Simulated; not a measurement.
Surface energy of the (21-30) surface of hcp Ru in its 1x1 cell, outermost plane spacing 0.30 Å in the ideal cut, worked from total energies, which count from the potentials' own zero.

Calculation: PBE (plane waves to 420 eV, PAW).

Model: 24-atom slab, 10.1 Å thick at the start (thin: gaps and levels are the slab's own), 9x5x1 mesh, Fermi-Dirac 0.1 eV, dipole correction, all atoms relaxed; start symmetry kept, larger cells not searched; no spin, no spin-orbit, no U.

```
quantity                                               value
-------------------------------------------  ---------------
slab, Ru24                                   -141075.6096 eV
bulk cell, Ru2, on the slab's in-plane mesh   -11757.3776 eV
area of one face                                   30.911 Å²
```

Task: What surface energy follows, as the mean over the slab's two faces?

Result: the slab holds N = 12 bulk cells, so E(slab) − N·E(bulk) = 12.921 eV. Divided by 2A = 61.82 Å² this is 209.0 meV/Å², and with 1 eV/Å² = 16.02 J/m², γ = 3.35 J/m².
